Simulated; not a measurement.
Starting geometry of a relaxation of a model of amorphous Hf₁₈O₃₉Mo, as a machine-learned potential (CHGNet) left it. It is a model cell: composition and starting density were chosen by hand, and all elements were melted together.

```
Hf18MoO39
1.0
    9.10421     0.00000     0.00000
    0.00000     9.10421     0.00000
    0.00000     0.00000     9.10421
Hf O Mo
18 39 1
Direct
  0.14845   0.39621   0.12312
  0.71953   0.97645   0.96080
  0.40318   0.00481   0.76006
  0.82136   0.35513   0.83929
  0.53207   0.18028   0.44033
  0.82936   0.03638   0.58913
  0.94629   0.71164   0.65425
  0.04230   0.69913   0.28690
  0.94453   0.36358   0.44716
  0.25745   0.71818   0.94395
  0.50073   0.35659   0.02842
  0.76715   0.19024   0.21580
  0.61313   0.65545   0.76261
  0.16317   0.98324   0.43096
  0.06565   0.07773   0.99239
  0.39383   0.99836   0.13856
  0.63330   0.70739   0.17696
  0.35545   0.55949   0.39871
  0.90334   0.02086   0.82167
  0.72677   0.33242   0.39404
  0.68528   0.76091   0.94617
  0.10761   0.61951   0.08655
  0.40183   0.77554   0.11222
  0.35857   0.23702   0.80433
  0.71737   0.23170   0.99280
  0.24219   0.95228   0.93808
  0.41936   0.57739   0.62887
  0.97329   0.88065   0.50607
  0.83482   0.56331   0.77817
  0.74091   0.81499   0.65888
  0.01834   0.15083   0.45492
  0.43614   0.78789   0.80395
  0.13815   0.40864   0.64949
  0.58131   0.07786   0.63732
  0.11869   0.72355   0.77873
  0.72611   0.05895   0.39752
  0.58895   0.43061   0.81472
  0.31121   0.48983   0.91173
  0.02227   0.29802   0.93926
  0.24034   0.01376   0.62862
  0.54047   0.65385   0.36498
  0.13277   0.47414   0.33665
  0.51011   0.06158   0.94958
  0.23500   0.18672   0.10483
  0.36206   0.44921   0.18887
  0.22436   0.73959   0.42325
  0.64133   0.50186   0.09026
  0.53547   0.21273   0.20698
  0.37738   0.03932   0.36313
  0.62212   0.94177   0.16400
  0.93738   0.58542   0.48060
  0.94826   0.32151   0.21838
  0.13402   0.91422   0.21178
  0.83877   0.72672   0.23479
  0.88649   0.03049   0.10709
  0.39466   0.34228   0.50756
  0.84913   0.26239   0.64941
  0.32244   0.40780   0.70722
```

Level of theory: PBE, scalar-relativistic without spin-orbit coupling (plane waves to 420 eV, PAW). Sampling: the zone centre alone; Fermi-Dirac width 0.02 eV; no spin polarisation. The cell may change its shape at fixed volume.

Cut-offs for bonds: Hf-Hf 3.34 Å, Hf-O 2.56 Å, Hf-Mo 3.19 Å, O-O 1.58 Å, O-Mo 2.42 Å, Mo-Mo 3.04 Å. Two cations that share two anions don't count as bonded, nor two that share one unless they lie closer than Hf-Hf 3.25 Å, Hf-Mo 3.10 Å, Mo-Mo 2.95 Å.

Q: What does the relaxation do?

A: The energy falls by 30 meV/atom in 36 steps, and the largest force component goes from 1.11 to 0.030 eV/Å. Self-consistency was reached. Stress components of up to 2.5 GPa stay. Mean coordination at one set of cut-offs (metal atoms count anions alone where O, N, F or Cl are present): Hf 5.94 to 6.17, O 2.87 to 2.97, Mo 5.00 to 5.00.

Q: How do the atoms move (Å, apart from the cell's own change and a common shift)?

A: 
| atom | dx | dy | dz |
|---|---|---|---|
| Hf15 | 0.10 | 0.04 | -1.14 |
| O55 | 0.34 | -0.18 | -0.69 |
| O35 | -0.35 | 0.46 | 0.47 |
| O30 | -0.29 | 0.41 | 0.54 |
| O44 | 0.59 | 0.35 | -0.24 |
| O19 | -0.18 | 0.54 | -0.43 |
| Hf7 | 0.65 | -0.29 | -0.02 |
| O27 | 0.51 | -0.38 | 0.23 |
| O46 | -0.23 | -0.23 | 0.56 |
| O33 | 0.15 | 0.60 | 0.08 |
| O53 | -0.11 | -0.16 | 0.58 |
| O52 | 0.27 | -0.48 | -0.04 |
| Hf12 | 0.22 | -0.43 | -0.25 |
| O57 | -0.42 | 0.17 | -0.30 |
| O40 | -0.19 | -0.11 | 0.44 |
| O47 | 0.18 | 0.01 | 0.40 |
| O37 | 0.15 | -0.04 | 0.41 |
| O41 | -0.35 | 0.20 | 0.04 |
| Hf2 | 0.14 | -0.21 | -0.31 |
| Hf11 | 0.24 | 0.03 | 0.30 |
| O24 | -0.18 | -0.05 | -0.33 |
| O28 | -0.10 | -0.14 | 0.33 |
| O34 | -0.18 | 0.01 | -0.32 |
| O20 | -0.09 | -0.06 | -0.35 |
| Hf10 | -0.18 | 0.18 | 0.21 |
| Hf8 | -0.26 | 0.01 | 0.20 |
| O54 | -0.19 | 0.16 | 0.21 |
| O50 | 0.16 | 0.09 | -0.26 |
| O43 | 0.17 | -0.08 | -0.26 |
| O51 | -0.28 | -0.10 | 0.09 |
| O39 | 0.14 | 0.04 | -0.28 |
| Hf9 | -0.24 | -0.09 | -0.18 |
| Hf14 | 0.05 | -0.07 | 0.28 |
| O45 | -0.02 | 0.28 | -0.03 |
| O26 | 0.11 | 0.18 | 0.19 |
| Hf18 | -0.20 | -0.19 | -0.04 |
| O21 | -0.04 | -0.24 | 0.13 |
| Hf13 | 0.19 | -0.07 | 0.17 |
| Mo58 | 0.05 | 0.13 | 0.22 |
| O32 | -0.15 | -0.20 | 0.02 |
| Hf6 | -0.22 | -0.01 | -0.12 |
| Hf3 | 0.17 | -0.18 | -0.02 |
| O31 | 0.05 | -0.03 | 0.24 |
| Hf4 | 0.06 | -0.16 | -0.16 |
| O36 | 0.14 | -0.11 | -0.15 |
| O22 | -0.15 | 0.01 | 0.17 |
| O38 | -0.18 | 0.12 | -0.04 |
| Hf16 | 0.07 | 0.19 | -0.07 |
| O56 | -0.14 | 0.02 | -0.16 |
| O29 | 0.17 | -0.05 | -0.10 |
| O42 | -0.17 | -0.04 | -0.07 |
| Hf5 | 0.01 | 0.09 | -0.16 |
| O25 | 0.17 | -0.02 | 0.05 |
| Hf17 | -0.13 | 0.05 | 0.10 |
| O23 | -0.08 | 0.15 | -0.02 |
| O48 | 0.11 | -0.13 | -0.01 |
| O49 | -0.06 | 0.00 | -0.06 |
| Hf1 | 0.02 | -0.02 | -0.06 |
